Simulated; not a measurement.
For CdS (Fm-3m, No. 225, 2 atoms in the cell; start mp-370; high-pressure phase), PBE (PAW) gives:

```
Item                                  Result
------------------------------  ------------
equilibrium lattice constant a       5.495 Å
cohesive energy                 2.43 eV/atom
```

### Question
What does r²SCAN+rVV10 (PAW) give for the same quantities?

### Answer

- lattice constant a: 5.428 Å (drops by 1.2 %)
- cohesive energy: 2.95 eV/atom (rises by 0.52 eV/atom)

Changes are worked out from the printed values.

Unless a cell is named, each level is at its own relaxed cell (PBE 20.74, r²SCAN+rVV10 20.00 Å³/atom).

Caveats: the relaxation could not lower the start's symmetry, so the cell can be a saddle point above a distorted one (PBE, r²SCAN+rVV10). The program's density-functional and Hartree–Fock values are scalar-relativistic unless marked +SOC, with PAW data made under PBE.

A start named mp-… is a Materials Project structure, which need not be a measured phase.
